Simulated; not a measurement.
Consider BN in the zinc blende structure (space group F-43m, No. 216; a = 3.606 Å). Axes: x, y, z lie along the cube axes.

One thing is altered: compressive biaxial strain of 0.23 % in the plane normal to [001], as in epitaxy on a mismatched substrate; the out-of-plane cell vector and the atoms relax.

Levels (PAW): PBEsol (420 eV, no SOC); r2SCAN (500 eV, no spin-orbit coupling); HSE06 (420 eV, no spin-orbit coupling).

At the geometry relaxed with PBEsol, these levels gave the following band gaps, in shuffled order: (a) 4.27 eV, (b) 5.77 eV, (c) 4.98 eV.

### Question
Match each gap to its level.

### Answer
(a) PBEsol; (b) HSE06; (c) r2SCAN.

Single points use the geometry relaxed with PBEsol. HSE06 was sampled on its mesh, a few special points and the semilocal edge points, so its gap is an upper bound. No phonon test of stability was made.
